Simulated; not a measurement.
Step 2 of the relaxation of Cl on the O site in alpha cristobalite, charge +1: positions (Å) and forces (eV/Å). Method: PBE, PAW (plane waves to 420 eV). 2×2×2 shifted k-points, no spin polarisation. The relaxation began from host sites, with small random moves.

```
96
Lattice="10.1661 0.0000 0.0000 0.0000 10.1661 0.0000 0.0000 0.0000 14.1976" Properties=species:S:1:pos:R:3:forces:R:3 pbc="T T T"
Si     1.0440     4.0339     1.7769    0.4050    0.2401   -0.6367
Si     1.5012     1.4955    -0.0034   -0.1761    0.0928   -0.0680
Si     3.5947     3.5853     3.5493    0.0485   -0.2625   -0.0086
Si     4.0846     1.0169     5.3339    0.2496    0.7886   -0.8747
Cl     0.5414     1.2260     5.7439    5.0605   -0.3849   -4.3949
O      1.2284     0.4825     1.2454   -0.0475   -0.0537    0.0768
O      1.3231     3.0217     0.5379   -0.0487   -0.0802    0.0588
O      2.0634     3.7606     3.0107    0.2531   -0.1923    0.4240
O      3.1324     1.3193     6.6188   -1.6007    0.1144    0.5925
O      3.7599     2.0456     4.1274   -0.3085    0.8270   -0.3366
O      3.8535     4.6054     4.7946   -0.0779   -0.3144   -0.1556
O      4.6088     3.8598     2.3103   -0.4311   -0.2068    0.3555
Si     1.0452     4.0614     8.9031   -0.0350    0.5074    0.3994
Si     1.6294     1.5585     7.1920    5.6936   -0.4037    7.2824
Si     3.5965     3.5929    10.6544    0.1445   -0.2200    0.3406
Si     4.0413     1.0417    12.4238   -0.1314    0.1289    0.1159
O      0.4805     1.2190    12.9576   -0.0072    0.0287    0.0883
O      1.2393     0.4750     8.3353    0.0750    1.2207   -0.7052
O      1.3510     3.0300     7.6370   -0.3134    1.1742    0.3342
O      2.0650     3.7700    10.1223   -0.1146   -0.0599   -0.2780
O      3.0168     1.3223    13.6559    0.1441   -0.0821   -0.0110
O      3.7649     2.0661    11.1920   -0.0575    0.1309   -0.2215
O      3.8618     4.6119    11.8815   -0.0558   -0.1688   -0.0259
O      4.6093     3.8586     9.4180    0.0413    0.0000   -0.2615
Si     1.0479     9.1187     1.7661    0.3484    0.0589   -0.2073
Si     1.4974     6.5725     0.0044   -0.1347    0.0317   -0.2415
Si     3.5922     8.6705     3.5467   -0.3622   -0.3557   -0.5971
Si     4.0353     6.1227     5.3248    0.1419    0.4055   -0.0079
O      0.4717     6.3027     5.8581    0.2021   -0.0706    0.0253
O      1.2316     5.5605     1.2441   -0.0569   -0.1538    0.1607
O      1.3176     8.0977     0.5445    0.0161   -0.0565   -0.0827
O      2.0557     8.8517     3.0177    0.1558    0.0743    0.2718
O      3.0164     6.3953     6.5675    0.0266   -0.0509   -0.1055
O      3.7653     7.1525     4.0865    0.0186   -0.1678    0.3188
O      3.8717     9.7201     4.7438   -0.2079   -0.5931    0.4527
O      4.6000     8.9321     2.3117    0.1067    0.0702   -0.0677
Si     1.0316     9.1405     8.9070    0.6668   -1.7543   -0.5527
Si     1.4953     6.5865     7.0921    0.0073    0.4888    0.3571
Si     3.5952     8.6726    10.6478    0.0566   -0.2319    0.5467
Si     4.0321     6.1256    12.4258    0.2711    0.3133    0.0643
O      0.4818     6.3091    12.9555   -0.1180    0.0078    0.0629
O      1.2172     5.5760     8.3437   -0.0181   -0.1145   -0.1586
O      1.3208     8.1417     7.5956   -0.2414    0.2027    0.6383
O      2.0673     8.8452    10.1157   -0.2332    0.1941   -0.2299
O      3.0126     6.3954    13.6558    0.0517   -0.0051    0.1031
O      3.7617     7.1499    11.1913   -0.0017    0.0495   -0.1008
O      3.8612     9.6857    11.8913   -0.0401   -0.0624   -0.1764
O      4.6095     8.9324     9.4140    0.0581    0.1079   -0.2519
Si     6.1243     4.0330     1.7683    0.4387    0.1930   -0.1897
Si     6.5783     1.4927     0.0066   -0.0338   -0.0535   -0.3976
Si     8.6794     3.5766     3.5599   -1.2224    1.5843   -2.3176
Si     9.0023     1.0063     5.2102  -11.0806   -0.6842   -0.9579
O      5.5743     1.2297     5.8537    0.7408   -0.0693    0.2972
O      6.3048     0.4761     1.2438    0.0269   -0.0615    0.1242
O      6.3946     3.0126     0.5326   -0.0192    0.1443    0.1609
O      7.1498     3.7842     3.0049    0.4021   -0.2119    0.2108
O      8.0461     1.3215     6.5011    1.8978   -0.2819   -0.7199
O      8.7242     2.0501     4.0510    0.6829   -0.9528   -0.1010
O      8.9047     4.5708     4.7806    0.6534    1.1366    1.1845
O      9.6911     3.8661     2.3023   -0.5246   -0.4357    0.8311
Si     6.1309     4.0440     8.8718    0.0784    0.0081    0.4992
Si     6.5695     1.4909     7.1146   -0.8786    0.4052    0.2377
Si     8.6737     3.5824    10.6523   -0.3979    0.1157    0.5572
Si     9.1162     1.0467    12.4312    0.2882    0.0410   -0.0872
O      5.5562     1.2323    12.9604    0.2894   -0.0355    0.1838
O      6.3083     0.4800     8.3400    0.0103   -0.2869    0.1001
O      6.4010     3.0149     7.6433    0.0541   -0.1034   -0.1747
O      7.1481     3.7618    10.1167   -0.0293    0.0508   -0.2568
O      8.1064     1.3183    13.6616   -0.3148    0.0238    0.2705
O      8.8590     2.0630    11.1866    0.0154    0.0090   -0.0831
O      8.9418     4.6089    11.8898   -0.0181   -0.4209   -0.3453
O      9.6886     3.8546     9.4158    0.4008   -0.0478   -0.4982
Si     6.1207     9.1174     1.7721   -0.0883   -0.2591   -0.7192
Si     6.5761     6.5729    -0.0070   -0.0348   -0.0594    0.3039
Si     8.6595     8.6457     3.5284   -0.2069   -0.8556   -1.1086
Si     9.1236     6.1303     5.3287   -0.6281   -0.7456   -0.2829
O      5.5595     6.3111     5.8676   -0.2430   -0.0289   -0.1911
O      6.3099     5.5575     1.2414   -0.0337    0.0764   -0.1176
O      6.3958     8.0974     0.5285   -0.0616    0.2719    0.2803
O      7.1427     8.8286     2.9970    0.2084    0.0726    0.3174
O      8.0966     6.3904     6.5580    0.1691    0.0137   -0.0861
O      8.8421     7.1332     4.0810    0.1426    0.0039    0.0966
O      8.8507     9.6511     4.7999    0.4911   -0.0983   -0.0228
O      9.6913     8.9356     2.3019   -0.4478    0.1091    0.6518
Si     6.1321     9.1107     8.8808   -0.0406    0.1284    0.0956
Si     6.5740     6.5839     7.0990   -0.0020   -0.1154    0.1555
Si     8.6712     8.6666    10.6579   -0.3825    0.1500    0.3757
Si     9.1183     6.1225    12.4236    0.0743    0.3968    0.2389
O      5.5616     6.3032    12.9625   -0.3344   -0.0685   -0.2554
O      6.3068     5.5675     8.3388    0.0256   -0.0225   -0.0531
O      6.4019     8.1085     7.6331    0.0544    0.0163   -0.0837
O      7.1435     8.8537    10.1174    0.2343   -0.0094   -0.0011
O      8.0968     6.3935    13.6613    0.2552   -0.0197   -0.1455
O      8.8429     7.1476    11.1825    0.0914   -0.1803    0.0742
O      8.9457     9.6948    11.8862   -0.0448   -0.2246   -0.1744
O      9.6878     8.9408     9.4174   -0.0820    0.1703   -0.1872
```

The cell's energy here lies 3.51 eV above the relaxed end, reached after 10 steps.
